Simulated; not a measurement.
Abridged output:

```
Relaxation: its limit of steps is 50 (relax.max_steps)
Pseudopotential: Ge, paw, valence charge 14
Crystal: 2 atoms, lattice volume = 49.025 Å³
Basis set: ecut = 420 eV, 941 PW (Γ), exchange–correlation on 60×60×60 points (8 copies of the dense FFT grid, shifted against one another)
Bands: 18, of which v1, the nominal top of the filled ones, is band 14 counted from 1 (13 counted from 0)
Symmetry: 16 space group operations
k-points: 102 of 1000
Functional: x = pbe(κ = 0.804, μ = 0.2195149727645171), c = pbe(β = 0.06672455060314922)
SCF iter   1: F=—  HF=-8589.955976 eV  |F-HF|=—  |Δ(HF+E_count)|=         —  Δρ=1.60e-3  dr2=1.68e-3  ethr=1.77e-3  ⟨swp⟩=6.0  Hψ=8793  notcnv=0
SCF iter   2: F=—  HF=-8589.955552 eV  |F-HF|=—  |Δ(HF+E_count)|=   4.24e-4  Δρ=1.23e-3  dr2=1.02e-3  ethr=6.01e-6  ⟨swp⟩=2.0  Hψ=3712  notcnv=0
SCF 1 converged in 7 iterations: F = -8589.955727 eV  dr2 = 2.90e-8
relax step   1: F+E_penalty+E_count = -8589.95572743 eV  Δ(F+E_penalty+E_count) = +0.000e0 eV  max|allowed force component| = 1.388e-17 eV/Å  Δτ_max = 0.0000 Å  P = -1.376 GPa  Ω = 49.025 Å³  fix = [a, b, gamma]  reactions: a -1.896, b -1.896 GPa  (7 SCF iters, dr2 threshold 1.00e-7 eV, accepted)
[... steps on the carried basis left out ...]
relax step   3: F+E_penalty+E_count = -8589.95594103 eV  Δ(F+E_penalty+E_count) = -3.003e-6 eV  max|allowed force component| = 2.776e-17 eV/Å  Δτ_max = 0.0000 Å  P = -1.186 GPa  Ω = 48.848 Å³  energy of the carried Pulay correction = +2.700e-5 eV  fix = [a, b, gamma]  reactions: a -1.779, b -1.779 GPa  (4 SCF iters, dr2 threshold 1.45e-9 eV, accepted)
Crystal: 2 atoms, lattice volume = 48.848 Å³
SCF iter   1: F=—  HF=-8589.955912 eV  |F-HF|=—  |Δ(HF+E_count)|=         —  Δρ=3.08e-6  dr2=1.44e-9  ethr=1.87e-7  ⟨swp⟩=2.6  Hψ=12826  notcnv=0
SCF iter   2: F=—  HF=-8589.955912 eV  |F-HF|=—  |Δ(HF+E_count)|=   8.25e-8  Δρ=1.65e-6  dr2=4.26e-10  ethr=5.15e-12  ⟨swp⟩=3.3  Hψ=4626  notcnv=0
SCF 4 converged in 7 iterations: F = -8589.955912 eV  dr2 = 1.20e-13
SCF converged after 7 iterations
Free energy (F): -8589.955912 eV
Internal energy: -8589.954479 eV  (E = F + TS)
E sigma→0 (E₀):  -8589.955196 eV
Entropy (-TS):   -0.001433 eV (-0.717 meV/atom)
Fermi energy:    7.549619 eV
--- Forces (eV/Å), atoms counted from 1 ---
  atom   1  Ge     0.00000000     0.00000000    -0.00000000
  atom   2  Ge     0.00000000     0.00000000     0.00000000
--- Stress (GPa, compression-positive) ---
       -1.778694       0.000000       0.000000
        0.000000      -1.778694       0.000000
        0.000000       0.000000      -0.000292
  P = ⅓ Tr σ = -1.1859 GPa (-11.859 kbar)
--- Relaxed structure (3 steps of the walk, 3 accepted, 1 SCFs on fresh bases) ---
  cell:  # Å, volume = 48.8478 Å³
    - [4.143048172, 0.0, 0.0]
    - [0.0, 4.143048172, 0.0]
    - [2.071524086, -2.071524086, 2.845801872427422]
  atoms:
    - { symbol: Ge, position: [8.428955245566728e-36, -8.428955245566728e-36, -1.6857910491133456e-35] }
    - { symbol: Ge, position: [0.75, 0.75, 0.5] }
```

**Question.** What was computed, and what are the main results?

**Answer.** Ge, 2 atoms in the cell, with PBE (PAW, spin-orbit coupling left out). The last SCF converged to F = -8589.955912 eV, or -4294.9780 eV per atom, at a pressure of -1.19 GPa. The total energy compares only with runs of the same code, potentials and settings.

A case with no gap was solved on a k-mesh chosen for an insulator, which is coarse for it. The cells carry an imposed strain or load. Stability against distortions was not tested. The cell was made from Ge in the diamond structure (space group Fd-3m, No. 227) by this change: biaxial strain +1.70 %, plane normal [001], relaxed out of plane.

Keys are those of the program.
